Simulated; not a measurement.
## Stackings of Sb2Te3 on Bi2Te3

Shifts are of the upper layer in fractions of its own cell; each row is held in its registry by symmetry or ends near it. The vacuum step is the top level less the bottom one. Sheets (the planes next to the gap being Te below and Te above; layers strained to one cell).

Method: PBE+D3(BJ) (plane waves to 420 eV, PAW). Spin–orbit coupling is left out; with elements this heavy it can move edges by tenths of an eV. A dipole correction is on.

```
registry and contact                                                      space group  spacing (Å)  energy over the lowest (meV/Å²)  vacuum step (eV)  PBE gap (eV)
------------------------------------------------------------------------  -----------  -----------  -------------------------------  ----------------  ------------
antiparallel, no shift; facing Te atop Te                                        P3m1         3.78                             14.8              0.00          0.46
antiparallel, shifted by (1/3,2/3); facing atoms over hollows or bridges         P3m1            …                              2.4             -0.06          0.55
antiparallel, shifted by (2/3,1/3); facing atoms over hollows or bridges         P3m1         2.77                              2.6             +0.07          0.49
parallel, shifted by (2/3,1/3); facing atoms over hollows or bridges             P3m1         2.59                              0.0              0.00          0.46
```

Question: What belongs in the gaps?

Answer: 
- antiparallel, shifted by (1/3,2/3); facing atoms over hollows or bridges, spacing (Å): 2.73
